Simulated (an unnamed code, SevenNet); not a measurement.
For AgSbTe₂ (R-3m, No. 166, 4 atoms in the cell; start mp-12360), the machine-learned potential SevenNet-l3i5 (trained on PBE and PBE+U data) gives:

| Item | Value |
|---|---|
| lattice constant a | 4.356 Å |
| lattice parameter c | 20.978 Å |

What does PBE-D3(BJ) (plane waves, PAW; the unnamed code) give for the same quantities?


- lattice constant a: 4.290 Å (drops by 1.5 %)
- lattice parameter c: 20.457 Å (shrinks by 2.5 %)

Changes are worked out from the printed values.

Unless a cell is named, each level is at its own relaxed cell (SevenNet-l3i5 28.73, PBE-D3(BJ) 27.17 Å³/atom).

Caveats: the relaxation could not lower the start's symmetry, so the cell can be a saddle point above a distorted one (SevenNet-l3i5, PBE-D3(BJ)). The unnamed code's density-functional and Hartree–Fock values are scalar-relativistic unless marked +SOC, with PAW data made under PBE.

A start named mp-… is a Materials Project structure, which need not be a measured phase.
